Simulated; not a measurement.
**Convergence test for a (001) slab of AuAl2 (cut from a parent of space group no. 225; 12 atoms in the cell)**

```
Al2Au
1.0
    4.24264     0.00000     0.00000
   -4.24264     4.24264     0.00000
    0.00000     0.00000    26.50000
Al Au
8 4
Direct
  0.52701   0.00688   0.41508
  0.48719   0.49752   0.41381
  0.50730   0.51399   0.30335
  0.51456   0.99610   0.30431
  0.50554   0.97640   0.64439
  0.52680   0.50469   0.64082
  0.46338   0.49007   0.52614
  0.50586   0.02772   0.52957
  0.00389   0.00165   0.46953
  0.94839   0.46755   0.36213
  0.02485   0.02126   0.69610
  0.98521   0.49616   0.58157
```

Level of theory: revPBE, PAW files made with PBE (plane waves).

The starting cell has typed, rounded lattice constants, without a prior relaxation at this level. The slab is cut from that crystal, and its faces are unrelaxed. Its atoms were displaced at random. The two faces of this cut differ, and no dipole correction was used. In the base run, forces exceed 1 eV/Å.

Held fixed: basis.ecutwfc = 30.9 Ry; hamiltonian.xc = revpbe; hamiltonian.pseudopotentials = {kind: paw} (the program's default PAW files); scf.occupations.method = gaussian; scf.occupations.width = 0.0073 Ry.

ΔF is the free energy per atom less that of the last row (21 15 1).

The series runs over kpoints.mp_grid.grid = 1 1 1; 2 2 1; 3 2 1; 3 3 1; 4 3 1; 7 5 1; 10 8 1; 12 9 1; 14 10 1; 17 12 1; 21 15 1.

Task: From which setting on does the largest force stay within 0.02 eV/Å of the last one?

Result: From kpoints.mp_grid.grid = 7 5 1 on; the one before it is off by 0.094 eV/Å. The value it settles on is 1.726 eV/Å at this level of theory and with the other settings as held.

```
kpoints.mp_grid.grid  ΔF (meV/atom)  largest force (eV/Å)  k-points  iterations
--------------------  -------------  --------------------  --------  ----------
1 1 1                        1421.5                 2.176         1          25
2 2 1                          81.7                 1.390         4          13
3 2 1                          33.0                 1.659         4          14
3 3 1                          20.3                 1.710         5          12
4 3 1                           8.2                 1.820         7          12
7 5 1                          -2.4                 1.730        18          10
10 8 1                        -0.37                 1.711        42          10
12 9 1                         1.01                 1.714        55          10
14 10 1                       -0.60                 1.728        72          10
17 12 1                       -0.07                 1.727       103          10
21 15 1                        0.00                 1.726       158          10
```

Left out of this page: 1 run of the series stopped by limits of time or memory.

Keys are those of the program.
